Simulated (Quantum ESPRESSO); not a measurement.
Quantum ESPRESSO run on zinc-blende GaN (2 atoms in the cell; R3m because one atom is moved off its site): self-consistent single point.

Level of theory: PBE, SSSP 1.1.2 efficiency (PBE) pseudopotentials (plane waves; Quantum ESPRESSO).

The change in words: lattice scaled by 0.98; K_POINTS: automatic 5 5 5 0 0 0 → automatic 16 16 16 0 0 0. Reference geometry:
```yaml
crystal:
  lattice:
    - [1.59007, -0.91803, 2.59658]
    - [0.00000, 1.83606, 2.59658]
    - [-1.59007, -0.91803, 2.59658]
  atoms:
    - { symbol: Ga, position: [0.00642, 0.00642, 0.00642] }
    - { symbol: N, position: [0.25000, 0.25000, 0.25000] }
```

Reference input (self-consistent single point, DFT, PBE, plane waves, SSSP 1.1.2 efficiency (PBE) pseudopotentials): ecutwfc = 70 Ry; ecutrho = 560 Ry; occupations = smearing; smearing = fermi-dirac; degauss = 0.00147 Ry; potentials = {Ga: Ga.pbe-dn-kjpaw_psl.1.0.0.UPF, N: N.pbe-n-radius_5.UPF}; K_POINTS = automatic 5 5 5 0 0 0; conv_thr = 1e-11 Ry. This run's input differs from it in these lines:

```diff
@@ -10,3 +10,3 @@
   ibrav = 5
-  celldm(1) = 6.0095974887
+  celldm(1) = 5.8894055389
   celldm(4) = 0.500000000000
@@ -30,3 +30,3 @@
 K_POINTS automatic
-5 5 5  0 0 0
+16 16 16  0 0 0
```

Output (repeated stretches shortened):

```
     Self-consistent Calculation

     iteration #  1     ecut=    70.00 Ry     beta= 0.70

     total energy              =    -297.78311898 Ry
     estimated scf accuracy    <       0.56933877 Ry

     iteration #  2     ecut=    70.00 Ry     beta= 0.70

     total energy              =    -298.04213218 Ry
     estimated scf accuracy    <       0.58187063 Ry

     iteration #  3     ecut=    70.00 Ry     beta= 0.70

     total energy              =    -298.14414427 Ry
     estimated scf accuracy    <       0.02014176 Ry

   [... 26 blocks of this kind left out ...]

     iteration # 30     ecut=    70.00 Ry     beta= 0.70

     total energy              =    -298.17390736 Ry
     estimated scf accuracy    <          1.8E-09 Ry

     iteration # 31     ecut=    70.00 Ry     beta= 0.70
     End of self-consistent calculation

     Number of k-points >= 100: set verbosity='high' to print the bands.

     the Fermi energy is    11.7226 ev

!    total energy              =    -298.17390736 Ry
     estimated scf accuracy    <          1.3E-12 Ry
     smearing contrib. (-TS)   =       0.00000000 Ry
     internal energy E=F+TS    =    -298.17390736 Ry

     convergence has been achieved in  31 iterations

     Forces acting on atoms (cartesian axes, Ry/au):

     atom    1 type  1   force =     0.00000000   -0.00000000   -0.03304984
     atom    2 type  2   force =    -0.00000000    0.00000000    0.03304984

     Total force =     0.046740     Total SCF correction =     0.000000

          total   stress  (Ry/bohr**3)                   (kbar)     P=      198.18
   0.00114327   0.00000000   0.00000000          168.18        0.00        0.00
  -0.00000000   0.00114327   0.00000000           -0.00      168.18        0.00
   0.00000000   0.00000000   0.00175512            0.00        0.00      258.19

   JOB DONE.
```

The run converged in 31 iterations. Against the reference run the free energy goes up by 47.1 meV/atom, the pressure goes from 5.99 to 19.82 GPa, the largest force goes from 0.726 to 0.850 eV/Å and the gap on the mesh goes from 1.728 to 2.133 eV. The full log also holds: “c_bands:  1 eigenvalues not converged”. The full log also holds: “c_bands:  3 eigenvalues not converged”.

The starting cell has typed, rounded lattice constants, without a prior relaxation at this level. Its lattice was rescaled by up to half a per cent. One atom was moved a little off its site on purpose. For this run, on top of that: lattice scaled by 0.98. With a pressure of about 20 GPa the cell is away from its equilibrium volume at this level.

Cost on one core of a shared machine: roughly 7 min.
